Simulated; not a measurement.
Start of a relaxation of (C)13/(BN)1 zinc blende (110) superlattice on BN:

```xyz
28
Lattice="2.5630 0.0000 0.0000 0.0000 3.6247 0.0000 0.0000 0.0000 17.4732" Properties=species:S:1:pos:R:3 pbc="T T T"
C      0.0000     0.0000     0.0000
C      1.2815     0.9062     0.0000
C      1.2815     1.8123     1.2455
C      0.0000     2.7185     1.2455
C      0.0000     0.0000     2.4910
C      1.2815     0.9062     2.4910
C      1.2815     1.8123     3.7365
C      0.0000     2.7185     3.7365
C      0.0000     0.0000     4.9820
C      1.2815     0.9062     4.9820
C      1.2815     1.8123     6.2275
C      0.0000     2.7185     6.2275
C      0.0000     0.0000     7.4731
C      1.2815     0.9062     7.4731
C      1.2815     1.8123     8.7186
C      0.0000     2.7185     8.7186
C      0.0000     0.0000     9.9641
C      1.2815     0.9062     9.9641
C      1.2815     1.8123    11.2096
C      0.0000     2.7185    11.2096
C      0.0000     0.0000    12.4551
C      1.2815     0.9062    12.4551
C      1.2815     1.8123    13.7006
C      0.0000     2.7185    13.7006
C      0.0000     0.0000    14.9461
C      1.2815     0.9062    14.9461
B      1.2815     1.8123    16.2096
N      0.0000     2.7185    16.2096
```

Calculation: PBE (plane waves to 420 eV, PAW). Scalar-relativistic, without spin–orbit coupling. Its k-point mesh 9×7×2, Fermi–Dirac width 0.01 eV.

Held fixed: cell quantities a, b, angles; free forces relaxed under 0.02 eV/Å.

**Question.** What does it relax into, and how much energy is released?

**Answer.** The energy falls by 0.200 eV, and the end has space group Pmm2, which the start had and the run cannot lower.

```xyz
28
Lattice="2.5630 0.0000 0.0000 0.0000 3.6247 0.0000 0.0000 0.0000 17.6906" Properties=species:S:1:pos:R:3 pbc="T T T"
C      0.0000     0.0194     0.0053
C      1.2815     0.9071     0.0181
C      1.2815     1.8023     1.2709
C      0.0000     2.7046     1.2530
C      0.0000    -0.0039     2.5193
C      1.2815     0.9015     2.5290
C      1.2815     1.8058     3.7869
C      0.0000     2.7113     3.7822
C      0.0000    -0.0055     5.0440
C      1.2815     0.9001     5.0462
C      1.2815     1.8063     6.3060
C      0.0000     2.7119     6.3052
C      0.0000    -0.0057     7.5661
C      1.2815     0.8999     7.5661
C      1.2815     1.8063     8.8261
C      0.0000     2.7119     8.8270
C      0.0000    -0.0055    10.0881
C      1.2815     0.9001    10.0859
C      1.2815     1.8058    11.3453
C      0.0000     2.7113    11.3499
C      0.0000    -0.0039    12.6128
C      1.2815     0.9015    12.6031
C      1.2815     1.8023    13.8612
C      0.0000     2.7046    13.8791
C      0.0000     0.0194    15.1268
C      1.2815     0.9071    15.1140
B      1.2815     1.8505    16.4114
N      0.0000     2.7931    16.4114
```
